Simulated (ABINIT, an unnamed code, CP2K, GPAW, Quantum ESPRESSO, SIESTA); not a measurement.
One structure in several programs: ScCl3 (R-3, 8 atoms in the cell)

Self-consistent single point, at a second geometry (lattice scaled by 0.98). First geometry:

```
ScCl3
1.0
    3.20436     1.85004     6.08369
   -3.20436     1.85004     6.08369
    0.00000    -3.70008     6.08369
Sc Cl
2 6
Direct
  0.33332   0.33332   0.33332
  0.66668   0.66668   0.66668
  0.71815   0.43702   0.07745
  0.28185   0.56298   0.92255
  0.07745   0.71815   0.43702
  0.92255   0.28185   0.56298
  0.43702   0.07745   0.71815
  0.56298   0.92255   0.28185
```

Shared settings, as the unnamed code writes them: kpoints.mp_grid.grid = 4 4 4; scf.occupations.method = fermi_dirac; scf.occupations.width = 0.02 eV. Potentials and cutoffs stand in the table.

```csv
code,model,ΔF from the first geometry (meV/atom),pressure (GPa),largest force (eV/Å),gap on the mesh (eV),cutoff
GPAW,"PBEsol, GPAW PAW datasets PBEsol (made by gpaw-setup)",3.5,1.99,0.313,3.829,800 eV
SIESTA,"GGA PBEsol, numerical atomic orbitals DZP, PseudoDojo PBEsol standard norm-conserving potentials (rewritten from UPF to PSML)",-5.3,1.15,0.356,3.636,grid 350 Ry
CP2K,"PBEsol, GPW, DZVP-MOLOPT-SR-GTH basis, GTH-PBE potentials (GTH_POTENTIALS)",0.6,1.75,0.356,3.837,grid 600 Ry
unnamed code,"PBEsol, PAW files made with PBE",2.9,1.94,0.299,3.836,default
ABINIT,"PBEsol, PAW (JTH v2.0 PBE PAW, files made for PBE)",3.9,2.04,0.314,3.827,816 eV
Quantum ESPRESSO,"PBEsol, PseudoDojo standard norm-conserving (PBESOL) pseudopotentials",2.7,1.92,0.298,3.843,80 Ry
```

Gaps are read on the mesh.

The spread over the programs that give each value: ΔF from the first geometry within 9.2 meV/atom; pressure within 0.89 GPa; largest force within 0.058 eV/Å; gap on the mesh within 0.207 eV.

SIESTA and CP2K use small atom-centred bases, whose incompleteness enters pressures, forces and empty levels differently from a plane-wave cutoff. The unnamed code's pressure is given at a fixed set of plane waves, as the other plane-wave codes print theirs. In the gap, SIESTA (by 0.196) lies more than 0.12 eV from the median of the plane-wave programs.

The starting cell comes from a database of computed structures (which also holds hypothetical and non-ambient phases and stackings), without a prior relaxation at this level. For this run, on top of that: lattice scaled by 0.98.

Keys are those of the unnamed code.
